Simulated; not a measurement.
Band offsets of ZnSe less BeTe at a (001) junction, both in the zinc blende type on the lattice of BeTe strained by +1 %, plain interfaces, from a 6/6 superlattice relaxed at PBE. Every level ran on that geometry; hybrids on coarser meshes.

Levels used, each named beside its values: PBE (plane waves to 420 eV, PAW); r2SCAN (plane waves to 500 eV, PAW); HSE06 (plane waves to 420 eV, PAW); HSE06 with spin-orbit coupling (plane waves to 420 eV, PAW). Geometries and values that name no level are of the first. Values not marked SOC have no spin–orbit coupling. Its k-point mesh 6×6×1, Fermi–Dirac width 0.01 eV. HSE06 ran on meshes of its own (5×5×4, 4×4×1, 4×4×3); its edges and gaps are taken over the mesh and over extra points off it, mostly where PBE has its edges.

```tsv
level	valence offset (eV)	conduction offset (eV)	alignment
PBE	-0.55	-1.31	type II
r2SCAN	-0.63	-1.18	type II
HSE06 edges, PBE line-up	?	?	?
HSE06	?	?	–
HSE06+SOC	?	?	?
```

Fill in the missing entries.


- HSE06 edges, PBE line-up, valence offset (eV): -0.73
- HSE06 edges, PBE line-up, conduction offset (eV): -1.06
- HSE06 edges, PBE line-up, alignment: type II
- HSE06, valence offset (eV): -0.77
- HSE06, conduction offset (eV): -1.10
- HSE06+SOC, valence offset (eV): -0.91
- HSE06+SOC, conduction offset (eV): -1.09
- HSE06+SOC, alignment: type II

Against the last row, PBE's valence offset differs by +0.36 eV and its conduction offset by -0.22 eV (PBE less that row).
